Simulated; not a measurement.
**By hand: energy of the reaction between neutral defects in TiO2 (rutile, P4₂/mnm)**

Subject: the energy of the reaction between neutral defects in TiO2 (rutile, P4₂/mnm). Reaction: cell B + cell C → cell A + 24 TiO2 (rutile). A negative value means that the right-hand side lies lower.

A: a supercell of 72 sites of TiO2 (rutile, P4₂/mnm) with one empty O site amid 3 Ti sites, which the dopants below partly or wholly fill; Nb on a Ti site (6 O at 1.93–2.04 Å); Nb on a Ti site (5 O at 1.82–1.97 Å); In on a Ti site (5 O at 2.10–2.26 Å and 1 In at 2.68 Å); In on a Ti site (5 O at 2.11–2.34 Å and 1 In at 2.68 Å); the closest two of these centres are 1.6 Å apart, the farthest 5.3 Å; spin state with PBE: run without spin.

B: a supercell of 72 sites of TiO2 (rutile, P4₂/mnm) with two times Nb on a Ti site (6 O at 1.96–2.01 Å); the closest two of these centres are 3.0 Å apart; partly filled levels (a metallic host or states in the gap) with PBE; spin state with PBE: run without spin.

C: a supercell of 72 sites of TiO2 (rutile, P4₂/mnm) with one empty O site amid 3 Ti sites, which the dopants below partly fill; In on a Ti site (5 O at 2.03–2.11 Å); In on a Ti site (5 O at 2.03–2.10 Å); the closest two of these centres are 2.1 Å apart, the farthest 3.1 Å; spin state with PBE: run without spin.

Method: PAW, neutral cells at 0 K with nuclei at rest, on structures from PBE. The program runs with its PAW set soft_1. Other levels take these structures. The lattices are those relaxed with PBE, so at other levels the solids can be strained, which adds to the spread. Larger cells are relaxed from a start prepared with the learned potential CHGNet, on a coarser mesh till forces fall under 0.03 eV/Å, which some starts already meet. A dispersion term (D3(BJ), or D4 for r2SCAN) was computed beside these levels and is taken off wherever the name lacks it. Space groups of crystals are read within 0.01 Å. Spin-orbit coupling is left out. No Hubbard U is applied. Cell A has symmetry Cm within 0.02 Å and got no random move, so less symmetric positions, which may lie lower, weren't tried.

Total energies of the cells in eV, at zero smearing width. They compare only within one column; the weights balance every element.

| cell | atoms | weight | r2SCAN | PBE+D3(BJ) |
|---|---|---|---|---|
| A: TiO2:2 In_Ti + 2 Nb_Ti + V_O | 71 | +1 | -97262.87870 | -97067.05840 |
| B: TiO2:2 Nb_Ti | 72 | −1 | -91626.25104 | -91448.09798 |
| C: TiO2:2 In_Ti + V_O | 71 | −1 | -93146.51778 | -92963.53935 |
| TiO2 (rutile) | 72 | +1 | -87510.60783 | -87345.31498 |

r2SCAN: (-97262.87870) − (-91626.25104) − (-93146.51778) + (-87510.60783) = -0.718 eV.

PBE+D3(BJ): (-97067.05840) − (-91448.09798) − (-92963.53935) + (-87345.31498) = -0.736 eV.

What follows from the r2SCAN value: Per mole of the reaction as written, -0.718 eV × 96.485 = -69.3 kJ.
